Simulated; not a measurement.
Consider a (001) superlattice of 6 double layers of GaSb and 6 of InP (both in the zinc blende type), in-plane lattice that of InP; the last plane of InP is replaced by that of GaSb, so both interfaces are alike; the cell holds Ga6Sb7In6P5. Offsets are the edge of InP less that of GaSb.

Methods: PBE (plane waves to 420 eV, PAW); HSE06 (plane waves to 420 eV, PAW); HSE06 with spin-orbit coupling (plane waves to 420 eV, PAW). Geometries and values that name no level are of the first. Values not marked SOC have no spin–orbit coupling. Its k-point mesh 7×7×1, Fermi–Dirac width 0.01 eV. HSE06 ran on meshes of its own (4×4×1, 5×5×3, 5×5×4, 4×4×3); its edges and gaps are taken over the mesh and over extra points off it, mostly where PBE has its edges.

Question: Predict its period, gap and band alignment.

Answer: 
```
Quantity                                                                                                                     Value
------------------------------------------------------------------------  --------------------------------------------------------
period                                                                                                                     37.83 Å
in-plane lattice vector                                                                                                    4.215 Å
strain of bulk GaSb held on this lattice, in plane and along the normal                                      -4.09 %, then +3.34 %
PBE gap of the superlattice over the mesh and listed points off it        under 0.05 eV, a closing that PBE's small gaps can cause
HSE06 gap of the superlattice over the mesh and listed points off it                                                       0.32 eV
HSE06+SOC gap of the superlattice over the mesh and listed points off it                                                   0.13 eV
valence offset with the HSE06 line-up                                                                                     -1.08 eV
conduction offset with the HSE06 line-up                                                                                  -0.53 eV
valence offset (HSE06+SOC)                                                                                                -1.26 eV
conduction offset (HSE06+SOC)                                                                                             -0.51 eV
alignment (HSE06+SOC)                                                                                        type III (broken gap)
```
